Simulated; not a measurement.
The starting structures come from a database of crystals and need not be the phases stable at ambient conditions.

## Evanescent states of TiZn2O4 (P4_122, not sure to be the ambient phase, 28 atoms a cell, 11.2 Å³ an atom, -7 GPa at this level) along the normal of (001)

These are r2SCAN (plane waves, PAW) values and carry that method's errors.

The gap is the functional's own, uncorrected, and κ follows it; spin-orbit coupling is left out.

Energies count from the valence-band top; κ is the least over a 6×6 mesh across the current.

```
E (eV)  κ (1/Å)  where
------  -------  -----
0.07      0.227      Γ
0.21      0.249      Γ
0.35      0.267      Γ
0.49      0.281      Γ
0.63      0.291      Γ
0.77        ___      Γ
0.91        ___      Γ
1.05        ___      Γ
1.19        ___      Γ
1.33        ___      Γ
1.47        ___      Γ
1.61        ___      Γ
1.75        ___      Γ
1.89        ___      Γ
2.03        ___      Γ
2.17      0.284      Γ
2.31      0.269      Γ
2.45      0.244      Γ
2.59      0.202      Γ
2.73      0.096      Γ
```

Problem. Complete the blanks.

Solution. 
- 0.77, κ (1/Å): 0.300
- 0.91, κ (1/Å): 0.307
- 1.05, κ (1/Å): 0.311
- 1.19, κ (1/Å): 0.314
- 1.33, κ (1/Å): 0.315
- 1.47, κ (1/Å): 0.315
- 1.61, κ (1/Å): 0.313
- 1.75, κ (1/Å): 0.309
- 1.89, κ (1/Å): 0.304
- 2.03, κ (1/Å): 0.296
